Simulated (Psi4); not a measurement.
Psi4 1.11, PBE/def2-svp: Mo(NH)2(OMe)(NMe2) (C[O][Mo](=[NH])(=[NH])[N](C)C), 19 atoms. The geometry is a generated start, not checked to be a minimum at this level.

```yaml
task: gradient
method: pbe
basis: def2-svp
memory: 7 GB
scf_type: df (default)
guess: auto, which took SAD (default)
diis_max_vecs: 10 (default)
scf_initial_accelerator: adiis (default)
e_convergence: 1e-08 (default)
d_convergence: 1e-08 (default)
effective_core_potentials: those of the basis set, past Kr
basis functions (reference run): 184
grid points (reference run): 3425088
```

```xyz
19

Mo    -0.3567    -0.0313    -0.9366
N     -1.8013    -1.0042    -1.0050
H     -2.6761    -1.4703    -1.2162
N     -0.4181     1.3309    -2.0168
H     -0.5751     2.0001    -2.7624
O      1.1239    -1.0472    -1.0702
C      2.0601    -1.9981    -1.4237
H      2.5071    -1.7544    -2.4015
H      2.8636    -2.0369    -0.6712
H      1.5885    -2.9927    -1.4880
N     -0.3128     0.7233     0.8444
C     -0.3286     2.1102     1.2611
C     -0.6084    -0.1425     1.9700
H     -1.3109     2.3811     1.6830
H      0.4337     2.3012     2.0304
H     -0.1287     2.7475     0.3999
H      0.0903     0.0412     2.8000
H     -1.6323     0.0309     2.3418
H     -0.5182    -1.1887     1.6610
```

The reference run has dft_radial_points = 200, dft_spherical_points = 974, dft_pruning_scheme = none (default); it is not itself proven converged. One run each, on a shared machine, so no times are given.

Settings tried, all else as in the reference:
- dft_radial_points = 75 (default), dft_spherical_points = 302 (default)
- dft_radial_points = 75 (default), dft_spherical_points = 434
- dft_radial_points = 150, dft_spherical_points = 770
- dft_radial_points = 50, dft_spherical_points = 194
- dft_radial_points = 75 (default), dft_spherical_points = 302 (default), dft_pruning_scheme = treutler
- dft_radial_points = 99, dft_spherical_points = 590, dft_pruning_scheme = treutler
- dft_radial_points = 75 (default), dft_spherical_points = 302 (default), dft_pruning_scheme = robust
- dft_radial_points = 99, dft_spherical_points = 590
- dft_radial_points = 35, dft_spherical_points = 110
- dft_radial_points = 25, dft_spherical_points = 50

Which of these stay within 1.0 meV/atom in energy, 10 meV/Å in forces (largest component) of the reference run?

Within it: dft_radial_points = 150, dft_spherical_points = 770; dft_radial_points = 99, dft_spherical_points = 590; dft_radial_points = 99, dft_spherical_points = 590, dft_pruning_scheme = treutler; dft_radial_points = 75 (default), dft_spherical_points = 434. Outside: dft_radial_points = 75 (default), dft_spherical_points = 302 (default); dft_radial_points = 75 (default), dft_spherical_points = 302 (default), dft_pruning_scheme = robust; dft_radial_points = 75 (default), dft_spherical_points = 302 (default), dft_pruning_scheme = treutler; dft_radial_points = 50, dft_spherical_points = 194; dft_radial_points = 35, dft_spherical_points = 110; dft_radial_points = 25, dft_spherical_points = 50.

| setting | grid points | energy against the reference | difference in forces (largest component) |
|---|---|---|---|
| the reference | 3425088 | — | — |
| dft_radial_points = 150, dft_spherical_points = 770 | 2044615 | under 0.001 meV/atom | 0.90 meV/Å |
| dft_radial_points = 99, dft_spherical_points = 590 | 1037814 | −0.0012 meV/atom | 1.8 meV/Å |
| dft_radial_points = 99, dft_spherical_points = 590, dft_pruning_scheme = treutler | 563962 | −0.11 meV/atom | 2.6 meV/Å |
| dft_radial_points = 75 (default), dft_spherical_points = 434 | 581355 | +0.0096 meV/atom | 2.7 meV/Å |
| dft_radial_points = 75 (default), dft_spherical_points = 302 (default) | 404817 | +0.037 meV/atom | 15 meV/Å |
| dft_radial_points = 75 (default), dft_spherical_points = 302 (default), dft_pruning_scheme = robust | 283607 | +0.037 meV/atom | 15 meV/Å |
| dft_radial_points = 75 (default), dft_spherical_points = 302 (default), dft_pruning_scheme = treutler | 231335 | −0.055 meV/atom | 16 meV/Å |
| dft_radial_points = 50, dft_spherical_points = 194 | 176057 | +0.090 meV/atom | 28 meV/Å |
| dft_radial_points = 35, dft_spherical_points = 110 | 70144 | +0.45 meV/atom | 76 meV/Å |
| dft_radial_points = 25, dft_spherical_points = 50 | 22863 | −15 meV/atom | 590 meV/Å |

Total energies are compared; such shifts often cancel in part in energy differences. The gradients leave out the derivatives of the grid weights. No test of the SCF solution's stability was run. Also tried and not ranked: dft_radial_points = 99, dft_spherical_points = 590, dft_pruning_scheme = robust (same energy as a listed run). The tolerance is a choice made for this comparison.
